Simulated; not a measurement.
Start of a relaxation of (Ti,Zr)O2 alloy cell TiZrO4 (anatase start), prepared with a machine-learned potential:

```yaml
crystal:
  lattice:
    - [1.97180, -1.97180, -5.12925]
    - [-7.89323, 0.00091, -0.00266]
    - [-0.00091, 7.89323, -0.00266]
  atoms:
    - { symbol: Zr, position: [0.97684, 0.49904, 0.99280] }
    - { symbol: Ti, position: [0.99094, 0.99532, 0.97981] }
    - { symbol: Zr, position: [0.01204, 0.50763, 0.50560] }
    - { symbol: Ti, position: [0.02293, 0.00292, 0.49656] }
    - { symbol: Zr, position: [0.47683, 0.36780, 0.12404] }
    - { symbol: Zr, position: [0.51204, 0.88060, 0.13263] }
    - { symbol: Ti, position: [0.49094, 0.35481, 0.62032] }
    - { symbol: Ti, position: [0.52293, 0.87156, 0.62792] }
    - { symbol: O, position: [0.06168, 0.25693, 0.01874] }
    - { symbol: O, position: [0.07263, 0.77831, 0.02081] }
    - { symbol: O, position: [0.11141, 0.27133, 0.52755] }
    - { symbol: O, position: [0.11792, 0.79054, 0.53058] }
    - { symbol: O, position: [0.56168, 0.39374, 0.88193] }
    - { symbol: O, position: [0.61141, 0.90255, 0.89633] }
    - { symbol: O, position: [0.57263, 0.39581, 0.40331] }
    - { symbol: O, position: [0.61791, 0.90558, 0.41554] }
    - { symbol: O, position: [0.42153, 0.10465, 0.60443] }
    - { symbol: O, position: [0.43044, 0.61810, 0.60720] }
    - { symbol: O, position: [0.38881, 0.09470, 0.09487] }
    - { symbol: O, position: [0.39284, 0.60291, 0.09866] }
    - { symbol: O, position: [0.89284, 0.47366, 0.22791] }
    - { symbol: O, position: [0.93044, 0.98220, 0.24310] }
    - { symbol: O, position: [0.88881, 0.46987, 0.71970] }
    - { symbol: O, position: [0.92153, 0.97943, 0.72965] }
```

The numbers are results of PBE (plane waves to 420 eV, PAW), not measurements. Scalar-relativistic, without spin–orbit coupling; the runs are not spin-polarised. Its k-point mesh 5×3×3, Fermi–Dirac width 0.01 eV.

Held fixed: nothing of the cell; free forces relaxed under 0.03 eV/Å.

Q: What does it relax into, and how much energy is released?

A: The energy falls by 0.047 eV, and the end has space group Cc, which the start had and the run cannot lower.

```yaml
crystal:
  lattice:
    - [1.96591, -1.96591, -5.11186]
    - [-7.87053, 0.00041, -0.00280]
    - [-0.00041, 7.87053, -0.00280]
  atoms:
    - { symbol: Zr, position: [0.97832, 0.50024, 0.99383] }
    - { symbol: Ti, position: [0.99275, 0.99721, 0.97728] }
    - { symbol: Zr, position: [0.00922, 0.50669, 0.50520] }
    - { symbol: Ti, position: [0.01530, 0.00359, 0.49270] }
    - { symbol: Zr, position: [0.47832, 0.36883, 0.12524] }
    - { symbol: Zr, position: [0.50922, 0.88020, 0.13169] }
    - { symbol: Ti, position: [0.49275, 0.35228, 0.62221] }
    - { symbol: Ti, position: [0.51530, 0.86770, 0.62859] }
    - { symbol: O, position: [0.06439, 0.25932, 0.01945] }
    - { symbol: O, position: [0.07589, 0.77924, 0.02106] }
    - { symbol: O, position: [0.11009, 0.27115, 0.52635] }
    - { symbol: O, position: [0.11838, 0.79004, 0.53086] }
    - { symbol: O, position: [0.56439, 0.39445, 0.88432] }
    - { symbol: O, position: [0.61009, 0.90135, 0.89615] }
    - { symbol: O, position: [0.57589, 0.39606, 0.40424] }
    - { symbol: O, position: [0.61838, 0.90586, 0.41504] }
    - { symbol: O, position: [0.42442, 0.10530, 0.60504] }
    - { symbol: O, position: [0.42743, 0.61703, 0.60706] }
    - { symbol: O, position: [0.39027, 0.09571, 0.09240] }
    - { symbol: O, position: [0.39353, 0.60329, 0.09998] }
    - { symbol: O, position: [0.89353, 0.47498, 0.22829] }
    - { symbol: O, position: [0.92743, 0.98206, 0.24203] }
    - { symbol: O, position: [0.89027, 0.46740, 0.72071] }
    - { symbol: O, position: [0.92442, 0.98004, 0.73030] }
```
